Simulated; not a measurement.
# Sr: pressure series

The reference is Sr in the hcp (Mg type) structure (space group P6_3/mmc, No. 194; a = 4.1898 Å, c = 6.8857 Å).

Cell and atoms are relaxed at each pressure.

Method: plane-wave PAW DFT at the PBEsol level (unnamed code 420 eV), no spin-orbit coupling.

```
change            volume per atom  c/a ratio
----------------  ---------------  ---------
base                     52.34 Å³      1.643
pressure −2 GPa          66.56 Å³      1.641
pressure −1 GPa          57.59 Å³      1.645
pressure 0.3 GPa         51.07 Å³      1.643
pressure 0.7 GPa         49.57 Å³      1.644
pressure 1.5 GPa         47.04 Å³      1.646
pressure 3 GPa           43.34 Å³      1.651
pressure 5 GPa           39.68 Å³      1.655
pressure 7.5 GPa         36.26 Å³      1.658
pressure 10 GPa          33.62 Å³      1.660
```

Load acts through the strain it causes; cell and atoms are relaxed under it. Stability against distortions was not tested. Competing high-pressure phases were not computed. This is not the structure that Sr has at room temperature and ambient pressure.
